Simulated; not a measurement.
Step 7 of a relaxation of a melt-quenched model of amorphous Si28C16N24 on rock-salt TiN (001). It is a model cell: composition and starting density were chosen by hand.

```yaml
crystal:
  lattice:
    - [9.00904, 0.00000, 0.00000]
    - [0.00000, 9.00904, 0.00000]
    - [0.00000, 0.00000, 19.64968]
  atoms:
    - { symbol: N, position: [0.18947, 0.15226, 0.99715] }
    - { symbol: N, position: [0.17806, 0.49001, 0.00606] }
    - { symbol: N, position: [0.18749, 0.82726, 0.00945] }
    - { symbol: N, position: [0.51619, 0.16784, 0.01105] }
    - { symbol: N, position: [0.51319, 0.50246, 0.00742] }
    - { symbol: N, position: [0.51986, 0.82619, 0.01230] }
    - { symbol: N, position: [0.84875, 0.16865, 0.00560] }
    - { symbol: N, position: [0.84966, 0.50041, 0.01254] }
    - { symbol: N, position: [0.85548, 0.83284, 0.00849] }
    - { symbol: N, position: [0.01691, 0.00120, 0.11708] }
    - { symbol: N, position: [0.01440, 0.33094, 0.11908] }
    - { symbol: N, position: [0.01673, 0.66645, 0.11549] }
    - { symbol: N, position: [0.35022, 0.99937, 0.11690] }
    - { symbol: N, position: [0.34711, 0.33342, 0.11687] }
    - { symbol: N, position: [0.34970, 0.66545, 0.11639] }
    - { symbol: N, position: [0.68470, 0.00146, 0.11655] }
    - { symbol: N, position: [0.68222, 0.33540, 0.11547] }
    - { symbol: N, position: [0.68269, 0.66740, 0.11551] }
    - { symbol: N, position: [0.18260, 0.16839, 0.22836] }
    - { symbol: N, position: [0.18103, 0.50306, 0.22362] }
    - { symbol: N, position: [0.18350, 0.83693, 0.22533] }
    - { symbol: N, position: [0.51464, 0.17012, 0.22675] }
    - { symbol: N, position: [0.51568, 0.50245, 0.22610] }
    - { symbol: N, position: [0.51649, 0.83652, 0.22649] }
    - { symbol: N, position: [0.84908, 0.16807, 0.22725] }
    - { symbol: N, position: [0.84823, 0.50345, 0.22642] }
    - { symbol: N, position: [0.85033, 0.83654, 0.22611] }
    - { symbol: N, position: [0.02105, 0.00100, 0.34673] }
    - { symbol: N, position: [0.01040, 0.34117, 0.33241] }
    - { symbol: N, position: [0.01320, 0.67243, 0.33607] }
    - { symbol: N, position: [0.35833, 0.01457, 0.35112] }
    - { symbol: N, position: [0.34293, 0.35119, 0.33641] }
    - { symbol: N, position: [0.34903, 0.67371, 0.33323] }
    - { symbol: N, position: [0.68395, 0.99972, 0.32707] }
    - { symbol: N, position: [0.68251, 0.34417, 0.32939] }
    - { symbol: N, position: [0.68343, 0.66919, 0.33378] }
    - { symbol: Ti, position: [0.02900, 0.98415, 0.01554] }
    - { symbol: Ti, position: [0.00241, 0.33650, 0.01800] }
    - { symbol: Ti, position: [0.02023, 0.65971, 0.99534] }
    - { symbol: Ti, position: [0.36727, 0.98949, 0.00855] }
    - { symbol: Ti, position: [0.35762, 0.32968, 0.00632] }
    - { symbol: Ti, position: [0.35297, 0.66688, 0.01533] }
    - { symbol: Ti, position: [0.67426, 0.00364, 0.01292] }
    - { symbol: Ti, position: [0.67099, 0.34370, 0.00638] }
    - { symbol: Ti, position: [0.68074, 0.66308, 0.01192] }
    - { symbol: Ti, position: [0.18815, 0.16532, 0.11884] }
    - { symbol: Ti, position: [0.17828, 0.49794, 0.11637] }
    - { symbol: Ti, position: [0.18250, 0.83082, 0.11999] }
    - { symbol: Ti, position: [0.51445, 0.16981, 0.11876] }
    - { symbol: Ti, position: [0.51475, 0.49587, 0.11921] }
    - { symbol: Ti, position: [0.51765, 0.83578, 0.11911] }
    - { symbol: Ti, position: [0.84490, 0.16965, 0.11621] }
    - { symbol: Ti, position: [0.85024, 0.50320, 0.11910] }
    - { symbol: Ti, position: [0.85255, 0.83108, 0.11849] }
    - { symbol: Ti, position: [0.01737, 0.00424, 0.22513] }
    - { symbol: Ti, position: [0.01500, 0.33125, 0.22327] }
    - { symbol: Ti, position: [0.01607, 0.67318, 0.22552] }
    - { symbol: Ti, position: [0.35106, 0.00441, 0.22485] }
    - { symbol: Ti, position: [0.34385, 0.33582, 0.22861] }
    - { symbol: Ti, position: [0.34969, 0.67120, 0.22321] }
    - { symbol: Ti, position: [0.68501, 0.00091, 0.22210] }
    - { symbol: Ti, position: [0.68252, 0.33318, 0.22343] }
    - { symbol: Ti, position: [0.68291, 0.67273, 0.22337] }
    - { symbol: Ti, position: [0.17112, 0.18721, 0.33620] }
    - { symbol: Ti, position: [0.16279, 0.50863, 0.32563] }
    - { symbol: Ti, position: [0.17782, 0.83161, 0.32797] }
    - { symbol: Ti, position: [0.53263, 0.17240, 0.33110] }
    - { symbol: Ti, position: [0.52521, 0.50140, 0.32687] }
    - { symbol: Ti, position: [0.53360, 0.83763, 0.33109] }
    - { symbol: Ti, position: [0.83787, 0.17674, 0.33701] }
    - { symbol: Ti, position: [0.84891, 0.50497, 0.32918] }
    - { symbol: Ti, position: [0.84628, 0.83507, 0.33209] }
    - { symbol: Si, position: [0.49136, 0.46061, 0.56192] }
    - { symbol: Si, position: [0.29299, 0.40042, 0.43324] }
    - { symbol: Si, position: [0.81076, 0.83238, 0.91498] }
    - { symbol: Si, position: [0.52134, 0.25470, 0.45651] }
    - { symbol: Si, position: [0.79790, 0.34579, 0.48129] }
    - { symbol: Si, position: [0.27580, 0.62798, 0.65027] }
    - { symbol: Si, position: [0.69450, 0.77202, 0.49513] }
    - { symbol: Si, position: [0.04090, 0.93717, 0.43989] }
    - { symbol: Si, position: [0.57738, 0.07817, 0.77032] }
    - { symbol: Si, position: [0.00484, 0.26256, 0.60945] }
    - { symbol: Si, position: [0.18015, 0.17515, 0.90446] }
    - { symbol: Si, position: [0.42731, 0.32313, 0.69838] }
    - { symbol: Si, position: [0.97389, 0.54941, 0.53413] }
    - { symbol: Si, position: [0.39737, 0.57089, 0.79684] }
    - { symbol: Si, position: [0.30027, 0.10029, 0.70455] }
    - { symbol: Si, position: [0.70268, 0.66401, 0.73458] }
    - { symbol: Si, position: [0.35136, 0.67504, 0.42640] }
    - { symbol: Si, position: [0.58524, 0.91250, 0.63276] }
    - { symbol: Si, position: [0.35284, 0.14502, 0.57541] }
    - { symbol: Si, position: [0.32698, 0.92544, 0.83529] }
    - { symbol: Si, position: [0.12762, 0.44187, 0.90951] }
    - { symbol: Si, position: [0.37373, 0.96084, 0.43841] }
    - { symbol: Si, position: [0.08772, 0.17484, 0.48570] }
    - { symbol: Si, position: [0.77986, 0.04727, 0.50100] }
    - { symbol: Si, position: [0.01488, 0.88058, 0.84495] }
    - { symbol: Si, position: [0.82980, 0.20221, 0.91290] }
    - { symbol: Si, position: [0.93130, 0.57364, 0.68218] }
    - { symbol: Si, position: [0.59387, 0.38607, 0.83020] }
    - { symbol: C, position: [0.04195, 0.93952, 0.71300] }
    - { symbol: C, position: [0.27650, 0.84210, 0.64723] }
    - { symbol: C, position: [0.09089, 0.08643, 0.70168] }
    - { symbol: C, position: [0.72971, 0.02453, 0.90162] }
    - { symbol: C, position: [0.13644, 0.71690, 0.85372] }
    - { symbol: C, position: [0.59958, 0.70431, 0.64954] }
    - { symbol: C, position: [0.30142, 0.34084, 0.89255] }
    - { symbol: C, position: [0.28533, 0.53137, 0.56235] }
    - { symbol: C, position: [0.89789, 0.19892, 0.53283] }
    - { symbol: C, position: [0.37478, 0.97122, 0.63144] }
    - { symbol: C, position: [0.05300, 0.61863, 0.89183] }
    - { symbol: C, position: [0.77310, 0.86057, 0.74179] }
    - { symbol: C, position: [0.59138, 0.02311, 0.86612] }
    - { symbol: C, position: [0.92177, 0.89259, 0.75838] }
    - { symbol: C, position: [0.13231, 0.83174, 0.67973] }
    - { symbol: C, position: [0.28380, 0.72719, 0.82737] }
    - { symbol: N, position: [0.15897, 0.01447, 0.85922] }
    - { symbol: N, position: [0.45900, 0.29719, 0.61061] }
    - { symbol: N, position: [0.17138, 0.20105, 0.56599] }
    - { symbol: N, position: [0.41966, 0.10333, 0.49398] }
    - { symbol: N, position: [0.69996, 0.33563, 0.89790] }
    - { symbol: N, position: [0.08970, 0.68068, 0.67512] }
    - { symbol: N, position: [0.95161, 0.45134, 0.61468] }
    - { symbol: N, position: [0.61288, 0.39497, 0.50189] }
    - { symbol: N, position: [0.01160, 0.27963, 0.90385] }
    - { symbol: N, position: [0.85176, 0.88909, 0.45287] }
    - { symbol: N, position: [0.17368, 0.50418, 0.52218] }
    - { symbol: N, position: [0.00183, 0.19779, 0.68939] }
    - { symbol: N, position: [0.59758, 0.56984, 0.79514] }
    - { symbol: N, position: [0.50269, 0.81122, 0.44046] }
    - { symbol: N, position: [0.56382, 0.61265, 0.60179] }
    - { symbol: N, position: [0.67856, 0.97213, 0.70845] }
    - { symbol: N, position: [0.21481, 0.83590, 0.44239] }
    - { symbol: N, position: [0.39532, 0.01786, 0.76766] }
    - { symbol: N, position: [0.40600, 0.41393, 0.85017] }
    - { symbol: N, position: [0.35246, 0.50641, 0.71236] }
    - { symbol: N, position: [0.67710, 0.92973, 0.55380] }
    - { symbol: N, position: [0.70658, 0.17376, 0.43723] }
    - { symbol: N, position: [0.46383, 0.97915, 0.89438] }
    - { symbol: N, position: [0.57977, 0.27153, 0.75576] }
```

Method: PBE, scalar-relativistic without spin-orbit coupling (plane waves to 420 eV, PAW). Sampling: a 2×2×1 Γ-centred mesh; Fermi-Dirac width 0.1 eV; no spin polarisation.

Task: Give the forces on the atoms.

Result: 
| atom | Fx | Fy | Fz |
|---|---|---|---|
| N1 | 0.00 | 0.00 | -0.02 |
| N2 | -0.02 | 0.06 | -0.01 |
| N3 | 0.00 | 0.04 | -0.03 |
| N4 | -0.01 | -0.01 | -0.05 |
| N5 | 0.00 | 0.00 | -0.02 |
| N6 | 0.01 | 0.00 | -0.01 |
| N7 | 0.01 | 0.00 | -0.04 |
| N8 | -0.01 | 0.03 | 0.00 |
| N9 | 0.07 | 0.02 | 0.03 |
| N10 | 0.00 | 0.01 | 0.00 |
| N11 | 0.01 | -0.01 | -0.01 |
| N12 | -0.01 | 0.01 | 0.01 |
| N13 | -0.01 | 0.00 | -0.05 |
| N14 | -0.01 | 0.01 | -0.05 |
| N15 | 0.00 | 0.00 | 0.00 |
| N16 | 0.03 | -0.01 | -0.01 |
| N17 | -0.02 | 0.00 | 0.00 |
| N18 | -0.01 | -0.01 | 0.01 |
| N19 | -0.01 | 0.01 | 0.04 |
| N20 | 0.00 | 0.01 | -0.01 |
| N21 | 0.00 | 0.01 | -0.04 |
| N22 | -0.01 | -0.01 | 0.01 |
| N23 | 0.00 | -0.01 | -0.01 |
| N24 | 0.00 | 0.02 | 0.01 |
| N25 | 0.00 | 0.00 | 0.02 |
| N26 | -0.01 | -0.02 | 0.03 |
| N27 | 0.01 | -0.01 | 0.03 |
| N28 | 0.02 | -0.01 | 0.12 |
| N29 | -0.06 | -0.05 | 0.06 |
| N30 | -0.01 | 0.01 | 0.04 |
| N31 | -0.04 | -0.03 | 0.06 |
| N32 | 0.15 | -0.21 | -0.39 |
| N33 | 0.04 | -0.02 | 0.04 |
| N34 | 0.04 | 0.03 | 0.10 |
| N35 | 0.07 | 0.00 | 0.01 |
| N36 | 0.01 | 0.02 | 0.04 |
| Ti37 | 0.00 | -0.06 | -0.01 |
| Ti38 | 0.04 | -0.10 | -0.02 |
| Ti39 | -0.05 | -0.06 | 0.11 |
| Ti40 | 0.00 | -0.01 | 0.02 |
| Ti41 | 0.00 | -0.02 | 0.02 |
| Ti42 | 0.02 | 0.01 | 0.00 |
| Ti43 | 0.02 | 0.01 | 0.02 |
| Ti44 | 0.04 | 0.02 | 0.01 |
| Ti45 | 0.00 | 0.06 | -0.07 |
| Ti46 | -0.04 | 0.00 | 0.03 |
| Ti47 | -0.03 | -0.01 | -0.02 |
| Ti48 | -0.02 | 0.00 | 0.02 |
| Ti49 | 0.01 | -0.01 | 0.03 |
| Ti50 | 0.04 | -0.01 | -0.02 |
| Ti51 | 0.03 | -0.04 | 0.02 |
| Ti52 | -0.01 | 0.01 | 0.05 |
| Ti53 | 0.01 | 0.04 | 0.01 |
| Ti54 | 0.01 | -0.01 | -0.02 |
| Ti55 | -0.01 | -0.03 | -0.01 |
| Ti56 | -0.01 | 0.02 | -0.01 |
| Ti57 | -0.01 | 0.04 | -0.06 |
| Ti58 | 0.00 | 0.00 | 0.03 |
| Ti59 | 0.05 | 0.03 | -0.04 |
| Ti60 | -0.02 | -0.04 | -0.01 |
| Ti61 | 0.00 | 0.03 | -0.04 |
| Ti62 | -0.02 | 0.02 | -0.04 |
| Ti63 | 0.01 | 0.00 | -0.01 |
| Ti64 | 0.09 | 0.09 | 0.01 |
| Ti65 | 0.07 | -0.04 | 0.17 |
| Ti66 | -0.03 | 0.00 | -0.04 |
| Ti67 | 0.03 | 0.05 | 0.03 |
| Ti68 | -0.06 | -0.06 | 0.06 |
| Ti69 | 0.01 | -0.03 | 0.00 |
| Ti70 | 0.03 | -0.01 | -0.05 |
| Ti71 | -0.01 | 0.05 | -0.12 |
| Ti72 | 0.03 | -0.02 | -0.02 |
| Si73 | -0.09 | -0.06 | 0.27 |
| Si74 | -0.25 | 0.21 | 0.43 |
| Si75 | -0.11 | -0.08 | -0.03 |
| Si76 | -0.23 | -0.01 | -0.05 |
| Si77 | -0.02 | -0.21 | 0.08 |
| Si78 | -0.01 | -0.04 | -0.15 |
| Si79 | -0.08 | -0.06 | 0.03 |
| Si80 | -0.12 | 0.06 | -0.09 |
| Si81 | 0.01 | 0.01 | -0.02 |
| Si82 | -0.08 | 0.06 | 0.05 |
| Si83 | -0.05 | 0.04 | -0.01 |
| Si84 | -0.03 | 0.08 | -0.06 |
| Si85 | -0.06 | 0.08 | -0.02 |
| Si86 | 0.01 | -0.03 | -0.02 |
| Si87 | -0.01 | 0.01 | -0.06 |
| Si88 | -0.11 | 0.00 | 0.02 |
| Si89 | -0.03 | 0.04 | -0.07 |
| Si90 | 0.06 | -0.06 | 0.08 |
| Si91 | 0.10 | -0.04 | -0.05 |
| Si92 | 0.02 | -0.03 | 0.02 |
| Si93 | -0.03 | 0.03 | 0.06 |
| Si94 | 0.09 | 0.06 | 0.01 |
| Si95 | 0.00 | 0.05 | -0.02 |
| Si96 | 0.10 | -0.01 | -0.13 |
| Si97 | -0.10 | 0.09 | 0.00 |
| Si98 | 0.05 | -0.01 | -0.02 |
| Si99 | -0.01 | -0.07 | 0.06 |
| Si100 | 0.00 | -0.03 | 0.01 |
| C101 | -0.05 | 0.09 | 0.02 |
| C102 | -0.06 | -0.13 | 0.03 |
| C103 | 0.10 | -0.07 | -0.05 |
| C104 | -0.10 | 0.03 | 0.03 |
| C105 | 0.27 | 0.34 | -0.23 |
| C106 | 0.03 | -0.15 | 0.01 |
| C107 | -0.05 | 0.06 | 0.02 |
| C108 | 0.12 | 0.07 | 0.16 |
| C109 | -0.10 | -0.12 | 0.08 |
| C110 | 0.01 | 0.11 | -0.05 |
| C111 | 0.00 | -0.35 | 0.00 |
| C112 | -0.13 | -0.06 | -0.06 |
| C113 | 0.07 | 0.00 | -0.01 |
| C114 | 0.03 | -0.02 | 0.08 |
| C115 | 0.04 | 0.06 | -0.01 |
| C116 | -0.20 | -0.05 | 0.10 |
| N117 | 0.00 | -0.09 | -0.04 |
| N118 | -0.03 | -0.11 | -0.02 |
| N119 | -0.01 | -0.05 | 0.08 |
| N120 | -0.02 | 0.03 | -0.01 |
| N121 | 0.01 | 0.05 | -0.02 |
| N122 | -0.01 | 0.06 | -0.02 |
| N123 | 0.08 | -0.05 | -0.16 |
| N124 | -0.04 | 0.09 | -0.09 |
| N125 | -0.02 | 0.09 | -0.02 |
| N126 | 0.06 | 0.10 | 0.06 |
| N127 | 0.20 | -0.05 | -0.11 |
| N128 | -0.10 | 0.07 | 0.01 |
| N129 | 0.08 | 0.01 | -0.05 |
| N130 | -0.04 | -0.02 | 0.02 |
| N131 | 0.03 | 0.23 | -0.17 |
| N132 | 0.03 | 0.00 | -0.03 |
| N133 | -0.02 | -0.04 | 0.05 |
| N134 | 0.13 | 0.00 | 0.04 |
| N135 | 0.09 | -0.03 | -0.03 |
| N136 | 0.01 | 0.00 | -0.01 |
| N137 | -0.05 | 0.04 | 0.06 |
| N138 | 0.19 | 0.01 | 0.04 |
| N139 | -0.02 | -0.02 | 0.02 |
| N140 | -0.01 | -0.01 | -0.03 |
(forces in eV/Å)
